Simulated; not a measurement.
Take TlCl in the CsCl type structure (space group Pm-3m, No. 221; a = 3.9001 Å) as the base. Axes: x, y, z lie along the cube axes.

Computed with PBE/PAW, no SOC.

Perturbation: compressive biaxial strain of 1.25 % in the plane normal to [111], as in epitaxy on a mismatched substrate; the out-of-plane cell vector and the atoms relax.

### Question
Predict the new ratio −ε⊥/ε∥ and in-plane stress.

### Answer
The ratio −ε⊥/ε∥ is 1.45; the mean in-plane stress (compression positive) amounts to +0.3 GPa.

No phonon test of stability was made.
